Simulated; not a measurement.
**Sc, response to strain**

Take Sc in the hcp (Mg type) structure (space group P6_3/mmc, No. 194; a = 3.318 Å, c = 5.186 Å; relaxed with 0.1 eV smearing) as the base. Axes: x lies along a and z along c of the hexagonal cell.

Strains are applied to the cell and any free atomic positions relax; under biaxial strain the out-of-plane vector relaxes too; under stress the whole cell relaxes.

Method: PBE (PAW; 420 eV plane waves; without spin-orbit coupling).

```json
[
 {"variant": "base", "space group": "P6_3/mmc (No. 194)", "volume per atom": "24.72 Å³"},
 {"variant": "biaxial strain −0.63 %, plane normal [001], relaxed out of plane", "space group": "P6_3/mmc (No. 194)", "volume per atom": "(withheld)"},
 {"variant": "isotropic strain +2.12 %", "space group": "P6_3/mmc (No. 194)", "volume per atom": "26.33 Å³"},
 {"variant": "uniaxial stress, 5 GPa compression along x", "space group": "Cmcm (No. 63)", "volume per atom": "(withheld)"}
]
```

Problem. Some entries are withheld; estimate them.

Solution. 
- biaxial strain −0.63 %, plane normal [001], relaxed out of plane, volume per atom: 24.50 Å³
- uniaxial stress, 5 GPa compression along x, volume per atom: 24.06 Å³

Stability under load was not tested beyond the relaxation. The final runs are not spin-polarised.
